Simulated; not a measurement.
Consider ZnS in the zinc blende structure (space group F-43m, No. 216; a = 5.443 Å). Axes: x, y, z lie along the cube axes.

Level of theory: DFT with PBE, PAW potentials and a 420 eV plane-wave cutoff, spin-orbit coupling left out.

Modification: the cell is compressed by 0.50 % along z with no lateral relaxation; the atoms relax in the strained cell.

Question: Predict the stress tensor and what it implies for the stiffness.

Answer: Stress of the strained cell less that of the base (GPa, compression positive):
```
   0.28    0.00    0.00
   0.00    0.28    0.00
   0.00    0.00    0.49
```

Then −Δσ_ii/ε with ε = -0.0050 gives relaxed-ion elastic constants: C33 ≈ 97 GPa, C13 ≈ 57 GPa and C23 ≈ 57 GPa.

Stability against distortions was not tested.
